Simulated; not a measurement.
A structure of (CdS)6/(HgS)6 zinc blende (001) superlattice on Ge (CdS and HgS held in this type, which need not be the stable form) off equilibrium:

```xyz
24
Lattice="4.0777 0.0000 0.0000 0.0000 4.0777 0.0000 0.0000 0.0000 36.6933" Properties=species:S:1:pos:R:3 pbc="T T T"
Cd     0.0000     0.0000     0.0000
S      2.0388     0.0000     1.5140
Cd     2.0388     2.0388     3.0281
S      0.0000     2.0388     4.5421
Cd     0.0000     0.0000     6.0562
S      2.0388     0.0000     7.5702
Cd     2.0388     2.0388     9.0842
S      0.0000     2.0388    10.5983
Cd     0.0000     0.0000    12.1123
S      2.0388     0.0000    13.6264
Cd     2.0388     2.0388    15.1404
S      0.0000     2.0388    16.6544
Hg     0.0000     0.0000    18.1982
S      2.0388     0.0000    19.7419
Hg     2.0388     2.0388    21.2856
S      0.0000     2.0388    22.8294
Hg     0.0000     0.0000    24.3731
S      2.0388     0.0000    25.9169
Hg     2.0388     2.0388    27.4606
S      0.0000     2.0388    29.0043
Hg     0.0000     0.0000    30.5481
S      2.0388     0.0000    32.0918
Hg     2.0388     2.0388    33.6356
S      0.0000     2.0388    35.1793
```

Calculation: PBE (plane waves to 420 eV, PAW). No spin–orbit coupling. Its k-point mesh 8×8×1, Fermi–Dirac width 0.01 eV.

Problem. What forces act on the atoms (eV/Å, in the order given), and what is the pressure?

Solution. 
```
atom     Fx     Fy      Fz
----  -----  -----  ------
Cd1   0.000  0.000  -0.004
S2    0.000  0.000  -0.004
Cd3   0.000  0.000   0.004
S4    0.000  0.000  -0.001
Cd5   0.000  0.000   0.001
S6    0.000  0.000   0.000
Cd7   0.000  0.000  -0.001
S8    0.000  0.000   0.001
Cd9   0.000  0.000  -0.004
S10   0.000  0.000   0.004
Cd11  0.000  0.000   0.004
S12   0.000  0.000  -0.058
Hg13  0.000  0.000  -0.005
S14   0.000  0.000   0.007
Hg15  0.000  0.000  -0.010
S16   0.000  0.000   0.006
Hg17  0.000  0.000  -0.003
S18   0.000  0.000   0.000
Hg19  0.000  0.000   0.003
S20   0.000  0.000  -0.006
Hg21  0.000  0.000   0.010
S22   0.000  0.000  -0.007
Hg23  0.000  0.000   0.005
S24   0.000  0.000   0.058
```

Pressure: 2.17 GPa.
